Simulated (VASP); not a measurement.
**MgO: energy against volume**

MgO (rock salt, Fm-3m, 9.575 Å³/atom and stress up to 0.24 GPa in the relaxed cell, cube axes along x, y and z) under an equal strain ε along all three axes. PBE in VASP (plane waves, PAW), 600 eV, 12×12×12 Γ-centred mesh, Gaussian smearing 0.05 eV; ions are relaxed, or left where forces stay under 0.02 eV/Å, within the symmetry of each cell.

Here V stands for volume and E for E less E0. The pressures come from the stress tensor at a fixed plane-wave cutoff, whose Pulay stress puts them somewhat below -dE/dV: at 9.575 Å³/atom the pressure is negative, though the minimum of E lies at a slightly larger volume.

```csv
volume (Å³/atom),E less E0 (meV/atom),pressure (GPa)
8.739,?,?
9.012,17.97,10.17
9.150,10.05,7.32
9.290,4.48,4.63
9.432,1.17,2.11
9.575,0.00,-0.24
9.719,0.89,-2.44
9.865,3.73,-4.50
10.012,8.43,-6.42
10.161,14.90,-8.21
```

The 9 complete rows are fitted with the third-order Birch-Murnaghan form, a cubic in V^(-2/3), E against V. With u = V^(-2/3) - 0.222, the rows have u = 0.008915, 0.006588, 0.004285, 0.002008, -0.000228, -0.002424, -0.004595, -0.006729, -0.008838. Least squares gives E = 0.024 + 145.95·u + 208161·u² + 135592·u³. Residuals (row less fit): 0.005, -0.009, -0.002, 0.013, -0.002, -0.001, -0.005, 0.004, 0.000; standard error 0.008 (degrees of freedom: 5). Its minimum lies at u = -0.000351, so V0 = (0.221649)^(-3/2) = 9.583. There d²E/du² = 416000 and d³E/du³ = 813600, so B0 = (4/9) × 9.583^(-7/3) × 416000 × 0.160218 = 152 GPa (the last factor turns the table's units into GPa).

### Question
Estimate the missing E (V = 8.739); what did the run itself give?

### Answer
u = 0.013700, so E = 0.024 + 145.95 × 0.013700 + 208161 × 0.013700² + 135592 × 0.013700³ = 41.442 meV/atom. The calculation gives 41.36 meV/atom, 0.082 meV/atom below the prediction (0.2 % of the range of E in the table). The row lies outside the fitted rows, so this is an extrapolation. From the scatter of the fitted rows alone, a prediction at this place has a standard error of 0.038 meV/atom, so the miss is 2.2 times that.

Other structures, which can take over under pressure, weren't tried. The same form fitted to the pressure column gives B0' = 4.1. Rows are the converged runs of the series near zero and its far end; series whose fitted rows scatter by over a few per cent of the range, as at a crossing or softening among them, aren't shown in this form.
